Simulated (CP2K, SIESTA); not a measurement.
A SIESTA input for a self-consistent single point of SrCl2 (P1, 3 atoms in the cell) (DFT, GGA PBE, numerical atomic orbitals DZP, PseudoDojo PBE standard norm-conserving potentials (rewritten from UPF to PSML)):

```
# files in the folder: Sr.psml Cl.psml (PseudoDojo PBE standard)
SystemName  SrCl2
SystemLabel srcl2

NumberOfAtoms                3
NumberOfSpecies              2
%block ChemicalSpeciesLabel
  1 38 Sr
  2 17 Cl
%endblock ChemicalSpeciesLabel
LatticeConstant              1.0 Bohr
%block LatticeVectors
     0.000000000    6.595144175    6.595144175
     6.595144175    0.000000000    6.595144175
     6.595144175    6.595144175    0.000000000
%endblock LatticeVectors
AtomicCoordinatesFormat      ScaledCartesian
%block AtomicCoordinatesAndAtomicSpecies
    -0.043112457   -0.002117041   -0.076675146  1
     3.334030044    3.226562170    3.287474922  2
     9.899370763    9.965843221    9.979488574  2
%endblock AtomicCoordinatesAndAtomicSpecies

XC.functional                GGA
XC.authors                   PBE
PAO.BasisSize                DZP
PAO.EnergyShift              0.005 Ry
MeshCutoff                   400 Ry
%block kgrid.MonkhorstPack
    4   0   0  0.0
    0   4   0  0.0
    0   0   4  0.0
%endblock kgrid.MonkhorstPack
OccupationFunction           FD
ElectronicTemperature        580.23 K

MaxSCFIterations             150
SCF.Mixer.Method             Pulay
SCF.Mixer.Weight             0.2
SCF.Mixer.History            6
SCF.DM.Tolerance             1.0E-05
Diag.ParallelOverK           true
WriteForces                  true
```

**Question.** Give the CP2K input for the same structure, mesh, smearing and functional.

**Answer.** One input that does it (others would too):

```
&GLOBAL
  PROJECT calc
  RUN_TYPE ENERGY_FORCE
  PRINT_LEVEL MEDIUM
&END GLOBAL
&FORCE_EVAL
  METHOD Quickstep
  STRESS_TENSOR ANALYTICAL
  &DFT
    BASIS_SET_FILE_NAME BASIS_MOLOPT
    POTENTIAL_FILE_NAME GTH_POTENTIALS
    &QS
      METHOD GPW
      EPS_DEFAULT 1E-10
    &END QS
    &MGRID
      CUTOFF 500
      REL_CUTOFF 60
      NGRIDS 5
    &END MGRID
    &SCF
      SCF_GUESS ATOMIC
      EPS_SCF 1E-6
      MAX_SCF 100
      ADDED_MOS 5
      &DIAGONALIZATION
        ALGORITHM STANDARD
      &END DIAGONALIZATION
      &MIXING
        METHOD BROYDEN_MIXING
        ALPHA 0.3
        NBUFFER 8
        BETA 1.5
      &END MIXING
      &SMEAR ON
        METHOD FERMI_DIRAC
        ELECTRONIC_TEMPERATURE [K] 580.23
      &END SMEAR
    &END SCF
    &KPOINTS
      SCHEME MONKHORST-PACK 4 4 4
      GAMMA_CENTERED T
    &END KPOINTS
    &XC
      &XC_FUNCTIONAL PBE
      &END XC_FUNCTIONAL
    &END XC
    &PRINT
      &MO
        EIGENVALUES T
        OCCUPATION_NUMBERS T
        NDIGITS 8
        FILENAME mo
        &EACH
          QS_SCF 0
        &END EACH
        ADD_LAST NUMERIC
      &END MO
      &MULLIKEN ON
      &END MULLIKEN
    &END PRINT
  &END DFT
  &SUBSYS
    &CELL
      ABC 4.93560500 4.93560584 4.93560573
      ALPHA_BETA_GAMMA 59.99999469 59.99999821 59.99999896
      PERIODIC XYZ
    &END CELL
    &COORD
      SCALED
      Sr      -0.00270500    -0.00892100     0.00238400
      Cl       0.24108700     0.25738200     0.24814600
      Cl       0.76161800     0.75153900     0.74947000
    &END COORD
    &KIND Sr
      BASIS_SET DZVP-MOLOPT-SR-GTH
      POTENTIAL GTH-PBE-q10
    &END KIND
    &KIND Cl
      BASIS_SET DZVP-MOLOPT-SR-GTH
      POTENTIAL GTH-PBE-q7
    &END KIND
  &END SUBSYS
  &PRINT
    &FORCES ON
    &END FORCES
    &STRESS_TENSOR ON
    &END STRESS_TENSOR
  &END PRINT
&END FORCE_EVAL
```

Basis, cutoffs, solver keys and any potentials are the target program's own. This input uses DFT PBE, GPW, DZVP-MOLOPT-SR-GTH basis, GTH-PBE potentials (GTH_POTENTIALS).

The starting cell has typed, rounded lattice constants, without a prior relaxation at this level. Its atoms were displaced at random from the sites of space group no. 225.
